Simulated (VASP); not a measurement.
ZnO: stress against strain

ZnO (wurtzite, P6_3mc, 11.857 Å³/atom and stress up to 0.19 GPa in the relaxed cell, c along z) under a strain ε along a direction in the basal plane (axis x), the other axes held. PBEsol in VASP (plane waves, PAW), 600 eV, 12×12×6 Γ-centred mesh, Gaussian smearing 0.05 eV; ions are relaxed, or left where forces stay under 0.02 eV/Å, within the symmetry of each cell. Stress is positive for a compressed cell.

Here s stands for strain and y for stress xx.

| strain (%) | stress xx (GPa) |
|---|---|
| -1.50 | 2.91 |
| -1.00 | 1.87 |
| -0.50 | 0.85 |
| 0.00 | -0.19 |
| 0.50 | -1.21 |
| 1.00 | -2.17 |
| 1.50 | -3.18 |
| 3.00 | ? |

Using a straight line, estimate the missing y at s = 3.00 from the other rows, showing the fit.

Means: s 0, y -0.160. About the means, the sum of products is -14.205 and the sum of squares of s is 7.0000; the slope is their ratio. Least squares gives y = -0.160 - 2.0293·s. Residuals (row less fit): 0.026, 0.001, -0.005, -0.030, -0.035, 0.019, 0.024; standard error 0.028 (degrees of freedom: 5). The slope gives the elastic constant C11 = 203 ± 1 GPa (± standard error of the fit, which holds the terms cut off). At the withheld row, y = -0.160 - 2.0293 × 3.0 = -6.248 GPa. The calculation gives -6.06 GPa, 0.188 GPa above the prediction (2.1 % of the range of y in the table). The row lies outside the fitted rows, so this is an extrapolation. From the scatter of the fitted rows alone, a prediction at this place has a standard error of 0.043 GPa, so the miss is 4.4 times that.

A polynomial of degree 2 through the 12 other runs of the series gives -6.07 there, so most of the miss is curvature that the fit leaves out. Rows are the converged runs of the series near zero and its far end, less any whose ions stayed unrelaxed beside relaxed ones; series whose fitted rows scatter by over a few per cent of the range, as at a crossing or softening among them, aren't shown in this form. Most that stay on the fit to the last digits aren't either.
